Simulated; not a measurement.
Take SnS2 in the CdI2 type structure (space group P-3m1, No. 164; a = 3.6609 Å, c = 5.9642 Å; layered, stacked along the Cartesian z axis) as the base. Axes: x lies along a and z along c of the hexagonal cell.

The values are results of r2SCAN+rVV10/PAW, without spin-orbit coupling, not measurements.

Strains are applied to the cell and any free atomic positions relax; under biaxial strain the out-of-plane vector relaxes too; under stress the whole cell relaxes.

One change was made to it. Results:

The shortest interatomic distance decreases by 3.78 pm (257.1 pm → 253.4 pm); the band gap shrinks by 0.07 eV (1.76 eV → 1.69 eV).

Which change produced these results?
A) isotropic strain −2.12 %
B) biaxial strain −3.86 %, plane normal [001], relaxed out of plane
C) biaxial strain +2.30 %, plane normal [001], relaxed out of plane
D) uniaxial stress, 2 GPa tension along x

B, biaxial strain −3.86 %, plane normal [001], relaxed out of plane. For comparison, the band gap in the other runs: biaxial strain +2.30 %, plane normal [001], relaxed out of plane gives 1.49 eV; isotropic strain −2.12 % gives 1.78 eV; uniaxial stress, 2 GPa tension along x gives 1.58 eV.

Stability under load was not tested beyond the relaxation.
